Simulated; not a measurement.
## Element substitutions in Sn

Start from Sn (space group I4_1/amd, No. 141; a = 5.886 Å, c = 3.184 Å).

Each row replaces one element on all its sites; cell and atoms are relaxed.

Level of theory: Kohn–Sham DFT with the r2SCAN functional, run with PAW and 500 eV plane waves, no spin-orbit coupling.

```
variant     density         space group  shortest interatomic distance
-------  ----------  ------------------  -----------------------------
base     7.15 g/cm³  I4_1/amd (No. 141)                        3.049 Å
Sn → H   0.50 g/cm³     Fd-3m (No. 227)                        1.296 Å
Sn → Cd  7.60 g/cm³  I4_1/amd (No. 141)                        2.881 Å
Sn → C   3.54 g/cm³     Fd-3m (No. 227)                        1.542 Å
Sn → Ni  8.43 g/cm³  I4_1/amd (No. 141)                        2.279 Å
```

Ni was run ferromagnetic, the others without spin polarisation; other magnetic orders of this Ni phase were not ruled out. Stability against distortions was not tested. As relaxed here, H, Cd and Ni are hypothetical phases, not in the database extracts checked.
